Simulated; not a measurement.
Consider InBi (space group P4/nmm, No. 129; a = 4.922 Å, c = 4.860 Å; relaxed with 0.1 eV smearing). Axes: x, y, z lie along a, b, c of the conventional cell.

Structures relaxed with PBE-D3(BJ), PAW, 420 eV (without spin-orbit coupling), earlier PAW set.

Base:

Simulated powder pattern, Cu Kα1, λ = 1.54056 Å (kinematic, ideal powder, no thermal factors, no anomalous dispersion; the 8 strongest lines at most, above 2 %, up to 2θ = 90°):

```
2θ (°)  I/Imax (%)    hkl
------  ----------  -----
25.74           28  (101)
31.59          100  (111)
36.48           44  (200)
41.40           22  (102)
45.18           13  (211)
52.54           15  (220)
56.35           18  (212)
62.62           29  (311)
```

Now apply this change: biaxial strain +0.83 %, plane normal [001], relaxed out of plane (Cartesian); in-plane vectors clamped, the third vector and the atoms free.

Question: How do the reflections move or split?

Answer: 
Simulated powder pattern, Cu Kα1, λ = 1.54056 Å (kinematic, ideal powder, no thermal factors, no anomalous dispersion; the 8 strongest lines at most, above 2 %, up to 2θ = 90°):

```json
[
 {"2θ (°)": "25.81", "I/Imax (%)": "26", "hkl": "(101)"},
 {"2θ (°)": "31.56", "I/Imax (%)": "100", "hkl": "(111)"},
 {"2θ (°)": "36.17", "I/Imax (%)": "44", "hkl": "(200)"},
 {"2θ (°)": "41.80", "I/Imax (%)": "21", "hkl": "(102)"},
 {"2θ (°)": "44.96", "I/Imax (%)": "12", "hkl": "(211)"},
 {"2θ (°)": "52.08", "I/Imax (%)": "16", "hkl": "(220)"},
 {"2θ (°)": "56.44", "I/Imax (%)": "18", "hkl": "(212)"},
 {"2θ (°)": "62.18", "I/Imax (%)": "29", "hkl": "(311)"}
]
```

The indices refer to the base's conventional cell; one index is shown for lines that coincide.

Stability against distortions was not tested.
